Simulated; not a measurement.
GaN: point defects

Start from an 8-atom supercell of GaN in the wurtzite structure (space group P6_3mc, No. 186; a = 3.219 Å, c = 5.244 Å) at its relaxed geometry.

One neutral defect a cell, atoms relaxed at fixed cell. The N atom put on a Ga site didn't stay there: it relaxed to about midway between that site and its nearest periodic image, so that row is no longer a simple antisite.

Method: plane-wave PAW DFT at the PBE level (unnamed code 420 eV), no SOC, earlier PAW set.

| variant | pressure | energy gained by relaxation | largest displacement of a host atom from its site in the perfect cell |
|---|---|---|---|
| perfect supercell | 0.0 GPa | – | – |
| Ga on a N site (antisite), symmetric start | 32.9 GPa | 4.02 eV | 0.56 Å |
| N on a Ga site (antisite) | [?] | – | [?] |
| As on a Ga site, symmetric start | 7.9 GPa | 0.62 eV | 0.87 Å |
| As on a N site, symmetric start | 36.4 GPa | 3.79 eV | 0.44 Å |

Q: What belongs in the blanks?

A: 
- N on a Ga site (antisite), pressure: 9.7 GPa
- N on a Ga site (antisite), largest displacement of a host atom from its site in the perfect cell: 0.54 Å

The magnetic state is the one reached from the starting moments; the real material's order can differ, and small cells can't hold many antiferromagnetic ones. In so small a cell the defect repeats every few ångströms: this is an ordered compound, not a dilute defect. The mesh was chosen for an insulator and is coarse for the gapless case. Defects with a symmetric start kept the site's symmetry and may sit on a saddle; the others started slightly shaken. Seeded moments were not kept for Ga on a N site (antisite), N on a Ga site (antisite), As on a Ga site and As on a N site.
